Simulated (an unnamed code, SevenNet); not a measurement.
# GaSe (P-6m2, No. 187): properties by level of theory

```json
[
 {"level (code)": "SevenNet-l3i5", "lattice constant a (Å)": "?", "lattice parameter c (Å)": "17.392"},
 {"level (code)": "PBE (unnamed code)", "lattice constant a (Å)": "?", "lattice parameter c (Å)": "18.153"},
 {"level (code)": "PBE-D4 (unnamed code)", "lattice constant a (Å)": "3.762", "lattice parameter c (Å)": "15.707"},
 {"level (code)": "r²SCAN-D4 (unnamed code)", "lattice constant a (Å)": "3.757", "lattice parameter c (Å)": "?"},
 {"level (code)": "r²SCAN+rVV10 (unnamed code)", "lattice constant a (Å)": "3.755", "lattice parameter c (Å)": "?"}
]
```

Task: What belongs in the gaps?

Result: 
- SevenNet-l3i5, lattice constant a (Å): 3.820
- PBE (unnamed code), lattice constant a (Å): 3.815
- r²SCAN-D4 (unnamed code), lattice parameter c (Å): 16.111
- r²SCAN+rVV10 (unnamed code), lattice parameter c (Å): 16.067

The unnamed code's density-functional and Hartree–Fock values are scalar-relativistic unless marked +SOC, with PAW data made under PBE.

Static lattice: no zero-point or thermal effects.
